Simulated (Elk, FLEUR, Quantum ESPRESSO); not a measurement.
# ErPd (Pm-3m, 2 atoms in the cell) computed with different codes at matched settings

Self-consistent single point.

```
CELL_PARAMETERS angstrom
      3.52730     0.00000     0.00000
      0.00000     3.52730     0.00000
      0.00000     0.00000     3.52730
ATOMIC_POSITIONS crystal
  Er 0.00000 0.00000 0.00000
  Pd 0.50000 0.50000 0.50000
```
Moments meant for the start (each program seeds them in its own way, FLEUR here with 2.0 on Er and Elk with a local field; μB, in the order of the atoms Er Pd): 3.0 0.0.

All programs got the same cell, k-point mesh and kind of occupations (in Quantum ESPRESSO's words: occupations = smearing; smearing = gaussian; degauss = 0.0073499 Ry; nspin = 2; K_POINTS = automatic 8 8 8 0 0 0); potentials, basis and cutoffs are each program's usual ones.

| code | model | size of the net moment (μB/atom) | cutoff |
|---|---|---|---|
| Quantum ESPRESSO | PBEsol, SSSP 1.1.2 efficiency (PBE) pseudopotentials | 1.21 | 60 Ry |
| Elk | PBEsol, all-electron FP-LAPW, Elk's shipped species files, default APW+lo basis | 1.20 | rgkmax 7 |
| FLEUR | PBEsol, all-electron FLAPW (FLEUR), scalar-relativistic valence | 1.20 | Kmax 4 1/bohr |

The spread over the programs that give each value: size of the net moment within 0.01 μB/atom.

The starting cell comes from a database of computed structures (which also holds hypothetical and non-ambient phases and stackings), without a prior relaxation at this level. Its lattice was rescaled by a random factor within 2.5 % of one. On Quantum ESPRESSO's run: Spin-orbit coupling is off. With one magnetic atom in the cell only a parallel order is possible. With U or open f shells several self-consistent states can exist. The f electrons are in the valence without U or exact exchange, which can misplace them near the Fermi level. Spin-orbit terms, which matter for f shells, are left out. In the base run, with a pressure of about -6 GPa the cell is away from its equilibrium volume at this level.

### Question
Why do the programs differ, and what cannot be compared?

### Answer
Differences of this kind can come from the potentials, where these differ, and from what each basis and cutoff leave unconverged. The zero of total energies and Fermi levels follows the potentials and each program's conventions, so they are not compared here. Elk and FLEUR treat all electrons, but the usual bases taken here (sphere radii, linearisation, local orbitals, empty states) were not tested for convergence, so the values are no reference for the others. Site moments depend on each program's spheres or projections; the total moment of the cell does not.

Left out of this page: unnamed code (with a known weakness of the program).
